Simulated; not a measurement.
Start from LiF in the rock salt structure (space group Fm-3m, No. 225; a = 4.068 Å).

The values are results of PBE (plane waves to 420 eV, PAW, no SOC), not measurements.

Before the change:

```
Property                         Value
-----------------------------  -------
Band gap                       8.83 eV
Shortest interatomic distance  2.034 Å
```

It is then changed as follows: H takes the place of Li on all its sites, then cell and atoms are relaxed.

**Question.** How does this affect the band gap and shortest interatomic distance?

**Answer.** The band gap decreases by 6.03 eV, from 8.83 eV to 2.80 eV; the shortest interatomic distance shrinks by 0.288 Å (2.034 Å → 1.746 Å).

No phonon test of stability was made. As relaxed here, HF is a hypothetical phase, not in the database extracts checked.

The program is a quantum-chemistry and plane-wave code.
